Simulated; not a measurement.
# Cl on the 1x1 (100) surface of rock-salt TiC (cut with top plane C + Ti), one in a 2x2 cell, started at the site 'top C'

Host crystal: rock-salt TiC, a metal or without a clear band gap (PBE).

Level of theory: PBE (plane waves to 420 eV, PAW).

Model: 33-atom slab, 6.6 Å thick at the start under the adsorbate (thin: gaps and levels are the slab's own), 5x5x1 mesh, Fermi-Dirac 0.1 eV, dipole correction, 16 atoms held, the rest relaxed; start symmetry kept, larger cells not searched; no spin, no spin-orbit, no U, no dispersion correction. At the end it sits straight above one C atom and is bonded to it alone; the four nearest Ti atoms, at 3.00 Å, are too far for a normal Ti-Cl bond. In PBE this state lies 0.26 eV over the lowest of the starts that converged ('bridge C-Ti (span 2.2 Å)').

```yaml
adsorption energy against ½ Cl2(g): -0.64 eV
work_function_of_the_top_face: 4.32 eV
change_of_the_work_function: -0.13 eV
change_of_the_step_from_the_bottom_to_the_top_vacuum_level_against_the_clean_slab: -0.11 eV
energy_released_by_relaxation: 0.12 eV
height of the binding atom over the mean of the host atoms within 0.3 Å of the top one: 1.967 Å
nearest_host_atoms_of_the_binding_atom: C at 1.85 Å, Ti at 3.00 Å, Ti at 3.00 Å
largest_move_of_a_host_atom: 0.05 Å
cost: very roughly 7 core-minutes
```

A negative adsorption energy means that the adsorbate is more stable on the surface than in its reference.
